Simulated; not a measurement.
## Response to strain in TiN

Start from TiN in the rock salt structure (space group Fm-3m, No. 225; a = 4.247 Å; relaxed with 0.1 eV smearing). Axes: x, y, z lie along the cube axes.

Strains are applied to the cell and any free atomic positions relax; under biaxial strain the out-of-plane vector relaxes too.

Method: plane-wave PAW DFT at the PBE level (unnamed code 420 eV), scalar-relativistic without spin-orbit coupling, earlier PAW set.

Candidates:
(a) biaxial strain +2.38 %, plane normal [001], relaxed out of plane
(b) isotropic strain −0.54 %
(c) biaxial strain +2.30 %, plane normal [001], relaxed out of plane

Notes on the quantities. energy relative to the base: free energy F.

### Question
Order them by energy relative to the base, lowest first.

### Answer
(b) isotropic strain −0.54 % (+2.2 meV/atom), (c) biaxial strain +2.30 %, plane normal [001], relaxed out of plane (+19 meV/atom), (a) biaxial strain +2.38 %, plane normal [001], relaxed out of plane (+20 meV/atom)

No phonon test of stability was made. All final runs are without spin polarisation. An odd electron count without spin: TiN.
